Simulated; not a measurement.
Base system: Ta2GaC (space group P6_3/mmc, No. 194; a = 3.095 Å, c = 13.490 Å; a cell from a computed database, its experimental status unchecked).

Perturbation: cell and atoms relaxed at a pressure of 0.7 GPa.

Levels (PAW): PBEsol (420 eV, scalar-relativistic without spin-orbit coupling); PBEsol+SOC (420 eV, spin-orbit coupling included).

The geometry is relaxed with PBEsol.

- PBEsol pressure = 0.7 GPa

What does PBEsol+SOC give at this geometry for the pressure?

The pressure decreases by 0.3 GPa (0.7 GPa → 0.4 GPa).

Single points use the geometry relaxed with PBEsol. Differences between runs with and without spin-orbit coupling are approximate. Load acts through the strain it causes; cell and atoms are relaxed under it. Whether these cells are dynamically stable was not tested. The runs without spin-orbit coupling are not spin-polarised.
